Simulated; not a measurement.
Start from CdS in the zinc blende structure (space group F-43m, No. 216; a = 5.9267 Å). Axes: x, y, z lie along the cube axes.

The values are results of PBE, scalar-relativistic without spin-orbit coupling, not measurements.

Strains are applied to the cell and any free atomic positions relax.

One change was made to it. Results:

| quantity | base | after |
|---|---|---|
| valence-band top at Γ (three highest levels, from the VBM) | 0.00, 0.00, 0.00 eV | 0.00, -0.06, -0.10 eV |
| energy relative to the base (free energy F) | 0 meV/atom | +1.7 meV/atom |
| band gap | 1.04 eV | 0.98 eV |

Problem. What was done to the base?
A. tensor shear ε_xy = +0.29 %
B. tensor shear ε_xy = +1.43 %
C. tensor shear ε_xy = +2.00 %
D. tensor shear ε_xy = +0.57 %

Solution. B, tensor shear ε_xy = +1.43 %. For comparison, the valence-band top at Γ in the other runs: tensor shear ε_xy = +0.57 % gives 0.00, -0.02, -0.04 eV; tensor shear ε_xy = +0.29 % gives 0.00, -0.01, -0.02 eV; tensor shear ε_xy = +2.00 % gives 0.00, -0.08, -0.15 eV.

Stability against distortions was not tested.
